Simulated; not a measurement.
# (Zn,Cd)Se: Cd5Zn3Se8

A 16-atom cell of (Zn,Cd)Se started in the zinc blende structure, site fractions Zn 0.375, Cd 0.625, short-range order -0.24 in the first shell of the mixed sites (0 is random, a negative value favours unlike neighbours), space group I-4m2 at the end, an ordered arrangement that its symmetry holds.

The mixing enthalpy is taken against the end members in the zinc blende type (which need not be the stable form of CdSe), relaxed in the same cell and mesh.

Method: PBE (plane waves to 420 eV, PAW). No spin–orbit coupling; PBE gaps are too small against experiment. Its k-point mesh 4×4×4, Fermi–Dirac width 0.01 eV.

```
Property                                                                                               Result
----------------------------------------------------------  -------------------------------------------------
volume per atom                                                                                      27.29 Å³
Cd–Se bonds                                                      2.667 Å on average, from 2.652 to 2.680 (20)
Se–Zn bonds                                                      2.514 Å on average, from 2.483 to 2.531 (12)
mixing enthalpy per site of the mixed sublattice                                                       29 meV
departure of the mean lattice parameter from Vegard's line  under 0.15 %, inside the noise of the relaxations
PBE gap over the mesh and listed points off it                                                        0.63 eV
gap bowing from this cell (PBE)                                                                        0.5 eV
```

```
CELL_PARAMETERS angstrom
      0.00000     6.01109     6.01109
      6.04274     0.00000     6.01109
      6.04274     6.01109     0.00000
ATOMIC_POSITIONS crystal
  Cd 0.99826 0.99826 0.00174
  Cd 0.00000 0.00000 0.50000
  Zn 0.00057 0.49943 0.99943
  Cd 0.99826 0.50174 0.49826
  Cd 0.50174 0.99826 0.00174
  Zn 0.49943 0.00057 0.50057
  Zn 0.50000 0.50000 0.00000
  Cd 0.50174 0.50174 0.49826
  Se 0.11937 0.14236 0.11891
  Se 0.14236 0.11937 0.61937
  Se 0.13625 0.61334 0.11334
  Se 0.11937 0.61891 0.64236
  Se 0.61334 0.13625 0.13708
  Se 0.61891 0.11937 0.61937
  Se 0.63708 0.61334 0.11334
  Se 0.61334 0.63708 0.63625
```
